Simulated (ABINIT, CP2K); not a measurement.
An ABINIT input for a self-consistent single point of a sheet of TiTe₂ (3 atoms in the cell) (DFT, PBE, plane waves, PAW (JTH v2.0 PBE PAW)):

```
# TiTe2, JTH v2.0 PBE PAW
pp_dirpath "./"
pseudos "Ti.GGA_PBE-JTH.xml, Te.GGA_PBE-JTH.xml"
acell 7.3265003105 7.3265004345 32.4477880873
rprim
         1.0000000000    0.0000000000    0.0000000000
        -0.5000001205    0.8660253342    0.0000000000
         0.0000000000    0.0000000000    1.0000000000
natom 3
ntypat 2
znucl 22 52
typat 1 2 2
xred
         0.0024600000   -0.0020670000    0.5029480000
         0.3177570000    0.6713910000    0.5922440000
         0.6797830000    0.3306770000    0.4048080000
ecut 60 Ry
pawecutdg 120 Ry
pawxcdev 0
occopt 7
tsmear 0.00367493
nband 17
kptopt 1
ngkpt 5 5 1
nshiftk 1
shiftk 0 0 0
nstep 100
tolvrs 1.0e-08
diemac 10
prtwf 0
prtden 0
prtvol 1
enunit 1
```

Question: Write the same calculation as an input for CP2K.

Answer: This is the input that was run; spellings and numerical settings could be chosen otherwise.

```
&GLOBAL
  PROJECT scf
  RUN_TYPE ENERGY_FORCE
  PRINT_LEVEL MEDIUM
&END GLOBAL
&FORCE_EVAL
  METHOD Quickstep
  STRESS_TENSOR ANALYTICAL
  &DFT
    BASIS_SET_FILE_NAME BASIS_MOLOPT
    POTENTIAL_FILE_NAME GTH_POTENTIALS
    &QS
      METHOD GPW
      EPS_DEFAULT 1E-10
    &END QS
    &MGRID
      CUTOFF 600
      REL_CUTOFF 50
      NGRIDS 5
    &END MGRID
    &SCF
      SCF_GUESS ATOMIC
      EPS_SCF 1E-7
      MAX_SCF 100
      ADDED_MOS 5
      &DIAGONALIZATION
        ALGORITHM STANDARD
      &END DIAGONALIZATION
      &MIXING
        METHOD BROYDEN_MIXING
        ALPHA 0.2
        NBUFFER 10
      &END MIXING
      &SMEAR ON
        METHOD GAUSSIAN
        SIGMA [eV] 0.1
      &END SMEAR
    &END SCF
    &KPOINTS
      SCHEME MONKHORST-PACK 5 5 1
    &END KPOINTS
    &XC
      &XC_FUNCTIONAL PBE
      &END XC_FUNCTIONAL
    &END XC
    &PRINT
      &MO
        EIGENVALUES T
        OCCUPATION_NUMBERS T
        NDIGITS 8
        FILENAME mo
        &EACH
          QS_SCF 0
        &END EACH
        ADD_LAST NUMERIC
      &END MO
      &MULLIKEN ON
      &END MULLIKEN
    &END PRINT
  &END DFT
  &SUBSYS
    &CELL
      A 3.87701700 0.00000000 0.00000000
      B -1.93850900 3.35759500 0.00000000
      C 0.00000000 0.00000000 17.17063000
      PERIODIC XYZ
    &END CELL
    &COORD
      Ti       0.01354436    -0.00694015     8.63593402
      Te      -0.06954821     2.25425906    10.16920259
      Te       1.99450991     1.11027944     6.95080839
    &END COORD
    &KIND Ti
      BASIS_SET DZVP-MOLOPT-SR-GTH-q12
      POTENTIAL GTH-PBE-q12
    &END KIND
    &KIND Te
      BASIS_SET DZVP-MOLOPT-SR-GTH-q6
      POTENTIAL GTH-PBE-q6
    &END KIND
  &END SUBSYS
  &PRINT
    &FORCES ON
    &END FORCES
    &STRESS_TENSOR ON
    &END STRESS_TENSOR
  &END PRINT
&END FORCE_EVAL
```

Basis settings and potentials, where a program has them, do not carry over. This input uses DFT PBE, GPW, DZVP-MOLOPT-SR-GTH basis, GTH-PBE potentials (GTH_POTENTIALS).

The starting cell was generated: these elements placed on a structure prototype, without a prior relaxation; it need not be a known phase or ordering of this composition. Its lattice was rescaled in the plane by a random factor within 2.5 % of one. For this run, on top of that: atoms moved at random.
